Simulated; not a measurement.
A calculation on MgO2H2 (P-3m1, No. 164) returned lattice constant a 3.177 Å, lattice parameter c 4.680 Å.

### Question
Which level of theory produced these numbers?
(A) PBE0
(B) rVV10
(C) LDA
(D) HSE06

### Answer
B, rVV10

The others give: PBE0 3.150 Å, 4.774 Å; HSE06 3.150 Å, 4.791 Å; LDA 3.099 Å, 4.442 Å.

Unless a cell is named, each level is at its own relaxed cell (HSE06 8.23, LDA 7.39, PBE0 8.20, rVV10 8.18 Å³/atom).

The program's density-functional and Hartree–Fock values are scalar-relativistic unless marked +SOC, with PAW data made under PBE.
